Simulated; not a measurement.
**Response to strain in NaI**

Take NaI in the rock salt structure (space group Fm-3m, No. 225; a = 6.5281 Å) as the base. Axes: x, y, z lie along the cube axes.

Strains are applied to the cell and any free atomic positions relax.

The values are results of DFT with PBE, PAW potentials and a 420 eV plane-wave cutoff, no SOC, not measurements.

Notes on the quantities. energy relative to the base: free energy F.

```json
[
 {"change": "base", "energy relative to the base": "0 meV/atom", "electron mass": "0.27 mₑ (at Γ)", "band gap": "3.58 eV"},
 {"change": "uniaxial strain ε_zz = −2.50 %", "energy relative to the base": "+2.3 meV/atom", "electron mass": "0.27 mₑ (at Γ)", "band gap": "___"},
 {"change": "uniaxial strain ε_zz = −2.00 %", "energy relative to the base": "+1.4 meV/atom", "electron mass": "0.27 mₑ (at Γ)", "band gap": "3.62 eV"},
 {"change": "uniaxial strain ε_zz = −1.50 %", "energy relative to the base": "+0.8 meV/atom", "electron mass": "0.27 mₑ (at Γ)", "band gap": "___"},
 {"change": "uniaxial strain ε_zz = −0.50 %", "energy relative to the base": "+0.1 meV/atom", "electron mass": "0.27 mₑ (at Γ)", "band gap": "3.59 eV"},
 {"change": "uniaxial strain ε_zz = +0.50 %", "energy relative to the base": "+0.1 meV/atom", "electron mass": "0.27 mₑ (at Γ)", "band gap": "3.56 eV"},
 {"change": "uniaxial strain ε_zz = +1.00 %", "energy relative to the base": "+0.3 meV/atom", "electron mass": "0.27 mₑ (at Γ)", "band gap": "3.54 eV"},
 {"change": "uniaxial strain ε_zz = +2.00 %", "energy relative to the base": "+1.1 meV/atom", "electron mass": "0.27 mₑ (at Γ)", "band gap": "3.51 eV"},
 {"change": "uniaxial strain ε_zz = +2.50 %", "energy relative to the base": "___", "electron mass": "0.28 mₑ (at Γ)", "band gap": "3.50 eV"},
 {"change": "uniaxial strain ε_zz = +3.00 %", "energy relative to the base": "+2.5 meV/atom", "electron mass": "0.28 mₑ (at Γ)", "band gap": "3.48 eV"}
]
```

Q: Complete the table.

A: 
- uniaxial strain ε_zz = −2.50 %, band gap: 3.63 eV
- uniaxial strain ε_zz = −1.50 %, band gap: 3.61 eV
- uniaxial strain ε_zz = +2.50 %, energy relative to the base: +1.8 meV/atom

Spin-orbit coupling, missing from the scalar runs, can matter with I. Effective masses come from finite differences of ±0.01 Å⁻¹. Stability against distortions was not tested.
